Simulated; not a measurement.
Surface energy of the (101) surface of NbAs in its 1x1 cell (cut with top plane As, bottom plane As), outermost plane spacing 0.56 Å in the ideal cut, worked from total energies, which count from the potentials' own zero.

These are LDA, at the PBE geometry (plane waves to 420 eV, PAW) values and carry that method's errors.

Slab: 16 atoms, As8Nb8, 12.5 Å thick at the start; k 11x6x1, smearing 0.1 eV, dipole-corrected; single point; on the structure that PBE left under its start's symmetry; no spin, no spin-orbit, no U.

```csv
quantity,value
"slab, As8Nb8",-73735.4405 eV
"bulk cell, As2Nb2, on the slab's in-plane mesh",-18435.5192 eV
area of one face,21.284 Å²
```

### Question
What surface energy follows, as the mean over the slab's two faces?

### Answer
the slab holds N = 4 bulk cells, so E(slab) − N·E(bulk) = 6.637 eV. Divided by 2A = 42.57 Å² this is 155.9 meV/Å², and with 1 eV/Å² = 16.02 J/m², γ = 2.50 J/m².
